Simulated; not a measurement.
## TiPt3 under a change: biaxial strain −1.50 %, plane normal [111], relaxed out of plane

Take TiPt$_{3}$ in the Cu3Au type structure (space group Pm-3m, No. 221; a = 3.948 Å; relaxed with 0.1 eV smearing) as the base. Axes: x, y, z lie along the cube axes.

One thing is altered: biaxial strain −1.50 %, plane normal [111], relaxed out of plane (Cartesian); in-plane vectors clamped, the third vector and the atoms free.

Method: Kohn–Sham DFT with the PBE functional, run with PAW and 420 eV plane waves, no spin-orbit coupling. Γ-centred 15×15×15 mesh, Fermi–Dirac width 0.1 eV.

| quantity | base | changed | shift |
|---|---|---|---|
| volume per atom | 15.39 Å³ | 15.09 Å³ | -0.30 Å³ |
| shortest interatomic distance | 2.792 Å | 2.750 Å | -0.042 Å |
| energy relative to the base (free energy F) | 0 meV/atom | +11 meV/atom | +11 meV/atom |
| pressure (mean of the normal stresses, compression positive) | 0.0 GPa | 5.1 GPa | +5.1 GPa |
| band gap | zero | zero | – |
| out-of-plane strain | – | +1.07 % | – |
| ratio −ε⊥/ε∥ | – | 0.71 | – |
| mean in-plane stress (compression positive) | – | +7.6 GPa | – |

Whether these cells are dynamically stable was not tested. The final runs are not spin-polarised.
